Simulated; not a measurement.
Structure of alpha quartz, Si vacancy (periodic cell): The frame is taken from a snapshot of dynamics held at 600 K (mean kinetic temperature of the stretch 650 K), run with the CHGNet potential and a short-range wall. The name is that of the starting crystal, which the dynamics can distort; the cell is held at a set size, which can lie a per cent or two off the relaxed lattice, and any defect was built in by hand and is neutral. The stretch lasted under a few ps.

```xyz
71
Lattice="10.1692 0.0000 0.0000 0.0000 8.8068 0.0000 0.0000 0.0000 11.1583" Properties=species:S:1:pos:R:3 pbc="T T T"
Si     3.7411     2.2876     1.8375
Si     1.2868     2.2764     0.0869
Si     2.4418     0.0793     3.5321
O     10.0292     1.8097     0.8493
O      0.7245     3.5542     4.9947
O      3.4847     0.8800     2.5187
O      2.3497     2.8703     1.1642
O      1.3473     0.9901     4.4346
O      4.2664     3.4488     2.9460
Si     1.5310     6.4136     1.9741
Si     3.9191     6.3965    11.1212
Si     5.0582     4.5555     3.8106
O      3.0304     6.0333     1.3753
O      3.3795     8.1912     4.6851
O      1.0126     5.2977     3.0053
O      0.3329     6.6333     0.7484
O      4.0027     5.5418     4.5938
O      1.4888     7.7838     2.8218
Si     3.6876     2.1526     7.4109
Si     1.0958     2.1193     5.6523
Si     2.4675     8.7221     9.4157
O      0.0880     1.5951     6.7367
O      1.0083     3.3974    10.1278
O      3.4051     0.8151     8.3055
O      2.4997     2.5112     6.3776
O      1.8292     0.9908    10.3606
O      3.9518     3.3733     8.4000
Si     1.3205     6.7152     7.3192
Si     5.0240     4.2895     9.2871
O      2.7716     6.5931     6.6745
O      3.1082     7.4542    10.2374
O      0.8858     5.4208     8.2330
O     10.1507     6.9784     6.2858
O      3.9226     5.1357    10.1354
O      1.4007     8.0456     8.2940
Si     8.7741     2.0833     1.8328
Si     6.3383     2.3080    11.1356
Si     7.3405     0.1019     3.7801
O      4.8049     1.9728     0.5802
O      6.0278     3.8667     4.9203
O      8.4516     0.9895     2.9450
O      7.4746     2.6170     1.0866
O      6.3404     1.1290     4.5197
O      9.4162     3.4127     2.6665
Si     6.4467     6.5606     1.7125
Si     9.2126     6.6184    11.0395
Si    10.1014     4.3897     3.8785
O      7.8658     6.3660     0.8561
O      8.2127     8.0783     4.9125
O      5.9982     5.2918     2.6739
O      5.3667     6.8714     0.5494
O      8.9951     5.3058     4.6545
O      6.7076     7.7767     2.7022
Si     8.9080     2.1139     7.4404
Si     6.3548     2.3828     5.5988
Si     7.8143     8.7759     9.4683
O      5.1016     2.0185     6.6308
O      6.1355     3.3750    10.0486
O      8.3398     0.9578     8.4157
O      7.8142     2.5635     6.2656
O      6.8225     0.8422    10.5330
O      9.3555     3.4302     8.2952
Si     6.3760     6.5338     7.6044
Si     8.8333     6.6392     5.5149
Si     0.1250     4.3327     9.1780
O      7.5875     6.2019     6.5565
O      9.0372     8.0067    10.1158
O      6.0549     5.2212     8.3604
O      5.2672     6.8233     6.4002
O      9.2970     5.3366     9.9809
O      6.8811     7.7000     8.5722
```

These are PBE, scalar-relativistic without spin-orbit coupling (plane waves to 420 eV, PAW) values and carry that method's errors. Sampling: a 2×2×2 Γ-centred mesh; Fermi-Dirac width 0.01 eV; collinear spin, started from moments on atoms next to the defect (it ended at a net 4.0 μB; no other start was tried, so the spin state can be metastable).

What static pressure (without the ions' kinetic part) does the frame have on this sampling and cutoff?

-1.18 GPa

List the forces that the calculation returns.


```tsv
atom	Fx	Fy	Fz
Si1	1.36	2.42	-0.71
Si2	-1.38	-1.02	0.11
Si3	-0.88	0.51	1.70
O4	1.31	-0.54	-1.36
O5	-0.42	-0.19	0.03
O6	-1.21	-1.41	1.14
O7	0.26	-0.57	0.04
O8	0.50	0.69	-0.12
O9	-1.17	-2.07	-1.44
Si10	-1.15	-0.52	-1.37
Si11	-0.91	0.31	2.43
Si12	0.97	0.26	-0.50
O13	-0.65	0.65	-1.06
O14	0.64	-0.31	0.30
O15	-0.35	-0.62	0.57
O16	3.43	0.09	2.29
O17	-0.28	0.19	-0.08
O18	0.53	0.93	-0.44
Si19	0.55	-1.09	-0.01
Si20	2.57	-0.09	-2.25
Si21	0.63	-0.52	-3.95
O22	-0.95	-0.93	0.34
O23	0.40	0.43	0.20
O24	-0.24	-0.96	1.20
O25	0.12	-0.42	0.22
O26	-0.89	1.02	2.02
O27	1.03	1.87	1.66
Si28	-2.50	0.48	0.82
Si29	-0.59	-0.41	-2.47
O30	0.81	-0.37	-0.89
O31	-0.02	1.94	-0.47
O32	1.11	-0.33	-0.49
O33	2.97	0.27	1.61
O34	1.30	-0.85	0.27
O35	0.16	0.18	1.08
Si36	2.36	2.89	1.87
Si37	-0.55	-4.49	2.10
Si38	1.19	-1.89	-0.72
O39	0.34	0.91	1.25
O40	0.32	-1.24	0.09
O41	-0.47	-1.03	0.04
O42	-1.12	0.71	-0.49
O43	-0.12	0.34	-0.09
O44	-0.13	0.57	1.51
Si45	1.59	-1.05	0.12
Si46	-2.81	-1.27	-1.04
Si47	-0.57	-0.83	-3.04
O48	0.22	0.03	-0.24
O49	0.23	-0.75	-0.65
O50	0.36	0.66	-0.67
O51	-1.03	-0.10	-0.79
O52	0.31	-0.40	-1.47
O53	0.08	2.59	1.77
Si54	-0.77	0.83	-0.01
Si55	-2.06	0.31	0.13
Si56	-3.96	-0.93	1.04
O57	1.60	-0.20	-1.09
O58	-0.39	2.43	-1.74
O59	1.38	2.67	-2.50
O60	0.74	-0.60	1.21
O61	0.89	-0.78	-1.05
O62	-1.42	-1.53	-1.25
Si63	1.38	1.28	-2.32
Si64	-3.14	1.28	0.89
Si65	-0.36	2.36	0.10
O66	0.82	0.01	-0.28
O67	0.72	-1.40	1.71
O68	-1.99	-2.78	2.46
O69	-0.14	0.57	-0.06
O70	-0.48	0.70	1.35
O71	-0.03	1.08	1.43
```
(forces in eV/Å)
